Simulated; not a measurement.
**TiH2: strain tensor (xx, yy, zz, yz, xz, xy) = (+2.09, +0.90, −1.13, +1.68, +0.41, +1.30) %**

Consider TiH$_{2}$ (space group I4/mmm, No. 139; a = 3.1116 Å, c = 4.3320 Å; relaxed with 0.1 eV smearing). Axes: x, y, z lie along a, b, c of the conventional cell.

It is then changed as follows: strain tensor (xx, yy, zz, yz, xz, xy) = (+2.09, +0.90, −1.13, +1.68, +0.41, +1.30) %; the atoms relax in the strained cell.

The values are results of DFT with PBEsol, PAW potentials and a 420 eV plane-wave cutoff, scalar-relativistic without spin-orbit coupling, not measurements. Settings: 25×25×25 k-points, 0.1 eV Fermi–Dirac smearing.

The volume per atom grows by 0.13 Å³, from 6.99 Å³ to 7.12 Å³ and the space group goes from I4/mmm (No. 139) to P-1 (No. 2). The shortest interatomic distance shrinks by 0.003 Å (1.896 Å → 1.893 Å) and the energy grows by 2.0 meV/atom. The pressure (mean of the normal stresses, compression positive) goes from zero to -2.8 GPa and the band gap stays zero. The stress (xx, yy, zz, yz, xz, xy; compression positive) amounts to (-3.4, -2.5, -2.3, -0.8, -0.2, -0.4) GPa.

Cost of the whole job for the changed cell (relaxation, final SCF and bands): roughly 5 core-minutes.

No phonon test of stability was made. The final runs are not spin-polarised.
